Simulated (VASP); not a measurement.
# PbS: energy against strain

PbS (rock salt, Fm-3m, 25.672 Å³/atom and stress up to 0.07 GPa in the relaxed cell, cube axes along x, y and z) under an equal strain ε along x and y, with z held. PBEsol in VASP (plane waves, PAW), 480 eV, 10×10×10 Γ-centred mesh, Gaussian smearing 0.05 eV; ions are relaxed, or left where forces stay under 0.02 eV/Å, within the symmetry of each cell.

Here s stands for strain and y for E less E0.

| strain (%) | E less E0 (meV/atom) |
|---|---|
| -2.00 | ? |
| -1.00 | 3.20 |
| -0.50 | 0.89 |
| 0.00 | 0.00 |
| 0.50 | 0.44 |
| 1.00 | 2.14 |

### Question
Fit y against s with a parabola, and predict the withheld value at s = -2.00.

### Answer
Least squares gives y = -0.002 - 0.5140·s + 2.6714·s². Residuals (row less fit): 0.017, -0.033, 0.002, 0.031, -0.015; standard error 0.036 (degrees of freedom: 2). Twice the quadratic coefficient over the volume, 2 × 2.6714 meV × 10⁴ × 0.1602 / 25.672 Å³, is the elastic constants 2(C11 + C12) = 333 ± 5 GPa (± standard error of the fit, which holds the terms cut off). At the withheld row, y = -0.002 - 0.5140 × (-2.0) + 2.6714 × (-2.0)² = 11.712 meV/atom. The calculation gives 12.29 meV/atom, 0.578 meV/atom above the prediction (4.7 % of the range of y in the table). The row lies outside the fitted rows, so this is an extrapolation. From the scatter of the fitted rows alone, a prediction at this place has a standard error of 0.147 meV/atom, so the miss is 3.9 times that.

A polynomial of degree 3 through the 6 other runs of the series gives 12.32 there, so most of the miss is curvature that the fit leaves out. This level leaves no gap over 0.05 eV at strain -2.00 %. Spin-orbit coupling is left out, which can shift these values for the heavy elements here. Rows are the converged runs of the series near zero and its far end; series whose fitted rows scatter by over a few per cent of the range, as at a crossing or softening among them, aren't shown in this form, nor equations of state whose B0' disagrees with the runs' pressures. Most that stay on the fit to the last digits aren't either.
